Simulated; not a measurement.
Starting structure for Au on the 1x1 (0001) surface of hcp Co, ferromagnetic, one in a 2x2 cell, started at the site 'bridge Co-Co (span 2.5 Å)'.

```yaml
crystal:
  lattice:
    - [4.98583, 0.00000, 0.00000]
    - [-2.49292, 4.31786, 0.00000]
    - [0.00000, 0.00000, 25.50000]
  atoms:
    - { symbol: Co, position: [0.33333, 0.16667, 0.38286] }
    - { symbol: Co, position: [0.33333, 0.66667, 0.38286] }
    - { symbol: Co, position: [0.83333, 0.16667, 0.38286] }
    - { symbol: Co, position: [0.83333, 0.66667, 0.38286] }
    - { symbol: Co, position: [0.16667, 0.33333, 0.45946] }
    - { symbol: Co, position: [0.16667, 0.83333, 0.45946] }
    - { symbol: Co, position: [0.66667, 0.33333, 0.45946] }
    - { symbol: Co, position: [0.66667, 0.83333, 0.45946] }
    - { symbol: Co, position: [0.33333, 0.16667, 0.54054] }
    - { symbol: Co, position: [0.33333, 0.66667, 0.54054] }
    - { symbol: Co, position: [0.83333, 0.16667, 0.54054] }
    - { symbol: Co, position: [0.83333, 0.66667, 0.54054] }
    - { symbol: Co, position: [0.16667, 0.33333, 0.61714] }
    - { symbol: Co, position: [0.16667, 0.83333, 0.61714] }
    - { symbol: Co, position: [0.66667, 0.33333, 0.61714] }
    - { symbol: Co, position: [0.66667, 0.83333, 0.61714] }
    - { symbol: Au, position: [0.16667, 0.08333, 0.71047] }
```

Calculation: PBE (plane waves to 420 eV, PAW).

Set-up: 17 atoms, 6.0 Å thick at the start under the adsorbate (thin: gaps and levels are the slab's own); mesh 7x7x1; 0.1 eV smearing; dipole correction on; 8 atoms held, the rest relaxed; held to the start's symmetry, so lower structures may exist; spin-polarised, no spin-orbit, no U, no dispersion correction. Held atoms (counted from 1): 1, 2, 3, 4, 5, 6, 7, 8.

### Question
Which atoms move most when this structure relaxes, how far, and what energy is gained?

### Answer
the energy falls by 0.27 eV. The run ends with a moment of 27.0 μB a cell. At the end it is bonded to 3 Co. In PBE it is, or lies within 0.03 eV of, the lowest of the starts that converged. Moves over a fifth of the largest (Å, atoms counted from 1):

```
atom    Δx    Δy     Δz
----  ----  ----  -----
Au17  0.61  0.35  -0.27
```

Path of the relaxation:

```
step  E − E_final (eV)  largest force component (eV/Å)
----  ----------------  ------------------------------
1                0.270                           1.379
2                0.094                           0.205
3                0.078                           0.198
4                0.053                           0.139
5                0.027                           0.090
6                0.004                           0.038
7                0.000                           0.007
```
